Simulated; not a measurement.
Given:

```xyz
5
Lattice="3.8545 0.0000 0.0000 0.0000 3.8545 0.0000 0.0000 0.0000 4.4457" Properties=species:S:1:pos:R:3 pbc="T T T"
Nb     1.9272     1.9272     2.1076
K      0.0000     0.0000     4.2627
O      1.9272     1.9272     3.9112
O      1.9272     0.0000     1.7635
O      0.0000     1.9272     1.7635
```

No spin polarisation.

All numbers come from r2SCAN (PAW, no SOC). Settings: 8×8×8 k-points, 0.05 eV Fermi–Dirac smearing.

Problem. Estimate the smallest direct gap.

Solution. 3.10 eV.

Problem. What is the computed space group?

Solution. P4mm (No. 99).

Problem. What is the computed band gap?

Solution. 2.17 eV.

The cells carry an imposed strain or load. No phonon test of stability was made. The cell was made from KNbO3 (space group P4mm, No. 99) by this change: biaxial strain −3.04 %, plane normal [001], relaxed out of plane. This is not the structure that KNbO3 has at room temperature and ambient pressure.
